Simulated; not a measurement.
We look at the energy of the reaction as written. Reaction: 1/2 cell B → cell A. Negative: the products are lower in energy.

Cell A: a sheet of composition LiF, 2 atoms, hexagonal cell of 3.12 Å (8.4 Å²), symmetry P-6m2, 0.0 Å thick under 16 Å of vacuum, in-plane vectors relaxed; planes from bottom to top: LiF, all atoms in one plane; a model cell; spin state with PBE: run without spin, k-point mesh 12×12×1.
```yaml
crystal:
  lattice:
    - [3.12204, 0.00000, 0.00000]
    - [-1.56102, 2.70377, 0.00000]
    - [0.00000, 0.00000, 16.00000]
  atoms:
    - { symbol: Li, position: [0.33333, 0.66667, 0.50000] }
    - { symbol: F, position: [0.66667, 0.33333, 0.50000] }
```

Cell B: a sheet of composition Li2F2 laid out as a (100) plane of LiF (rock salt, Fm-3m), 4 atoms, square cell of 2.88 Å (8.3 Å²), symmetry P4/nmm, 2.1 Å thick under 16 Å of vacuum, in-plane vectors held at the crystal's; planes from bottom to top: LiF × 2; all atoms within 0.5 Å of the crystal's sites, so no reconstruction; a model cell; spin state with PBE: run without spin, k-point mesh 10×10×1.
```xyz
4
Lattice="2.8766 0.0000 0.0000 0.0000 2.8766 0.0000 0.0000 0.0000 18.0258" Properties=species:S:1:pos:R:3 pbc="T T T"
Li     0.0000     0.0000     8.0564
F      1.4383     1.4383     7.9738
F      0.0000     0.0000    10.0520
Li     1.4383     1.4383     9.9694
```

All numbers come from an electronic-structure code, plane waves with PAW, the program's default PAW set, cutoff 420 eV, 500 eV for r2SCAN. The structures are at rest with PBE, within the held lattices; other levels are single points on them. HSE06 runs on coarser k-point meshes, mended by the PBE difference between the two meshes. Neutral cells; Fermi-Dirac smearing of at most 0.05 eV in the solids, energies taken to zero width. The lattices are those relaxed with PBE or held as stated, so at other levels the solids can be strained, which adds to the spread. A dispersion term (D3(BJ), or D4 for r2SCAN) was computed beside these levels and is taken off wherever the name lacks it. Static lattices, no vibrational contributions. The cells' k-point meshes differ in density, so the last digit is unsettled. Cell A has symmetry P-6m2 and got no random move, so less symmetric positions, which may lie lower, weren't tried. Cell B has symmetry P4/nmm and got no random move, so less symmetric positions, which may lie lower, weren't tried.

What is the computed value (PBE)?

0.07 eV, for 1/2 cell B → cell A.

How does the value move with the functional?


| Level | value (eV) | less PBE |
|---|---|---|
| r2SCAN | 0.16 | 0.09 |
| HSE06 | 0.07 | 0.00 |

PBE and HSE06 agree, while r2SCAN puts cell A higher above cell B, by a further 0.09 eV. All three levels give the same sign.
